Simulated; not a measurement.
```
Co
1.0
    2.49317     0.00000     0.00000
   -1.24658     2.15914     0.00000
    0.00000     0.00000    28.30958
Co
14
Direct
  0.00000   0.00000   0.00035
  0.33333   0.66667   0.07157
  0.00000   0.00000   0.14286
  0.33333   0.66667   0.21415
  0.00000   0.00000   0.28536
  0.33333   0.66667   0.35695
  0.66667   0.33333   0.42877
  0.00000   0.00000   0.50035
  0.66667   0.33333   0.57157
  0.00000   0.00000   0.64286
  0.66667   0.33333   0.71415
  0.00000   0.00000   0.78536
  0.66667   0.33333   0.85695
  0.33333   0.66667   0.92877
```
Starting moments (μB, in the order of the record's atoms Co Co Co Co Co Co Co Co Co Co Co Co Co Co): 1.7 1.7 1.7 1.7 1.7 1.7 1.7 1.7 1.7 1.7 1.7 1.7 1.7 1.7.

Method: PBE (plane waves to 420 eV, PAW). Scalar-relativistic, without spin–orbit coupling. Its k-point mesh 27×27×3, Fermi–Dirac width 0.1 eV.

Task: This stack holds a planar fault. Which, and at what energy?

Result: 2 × I2 fault in 2H of Co (started ferromagnetic), layers hhhhhcchhhhhcc; about 90 mJ/m² each.
